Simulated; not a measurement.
The parent structure is CaSe in the rock salt structure (space group Fm-3m, No. 225; a = 5.869 Å). Axes: x, y, z lie along the cube axes.

Method: DFT with PBEsol, PAW potentials and a 420 eV plane-wave cutoff, no spin-orbit coupling.

For the base:

| Item | Value |
|---|---|
| Electron mass | 1.4 mₑ along k, 0.27 mₑ across (at X) |

It is then changed as follows: tensor shear ε_xy = +1.43 % (engineering shear γ = 0.0286); the atoms relax in the strained cell.

### Question
What happens to the electron mass?

### Answer
The electron mass is still 1.4 mₑ along k, 0.27 mₑ across (at X).

### Question
What happens to the stress?

### Answer
The stress (xx, yy, zz, yz, xz, xy; compression positive) is (0.01, 0.01, -0.02, 0.00, 0.00, -0.78) GPa.

The levels and masses belong to the bands next to the band gap. Effective masses come from finite differences of ±0.01 Å⁻¹. Along k means along the line from Γ to the band edge. No phonon test of stability was made.
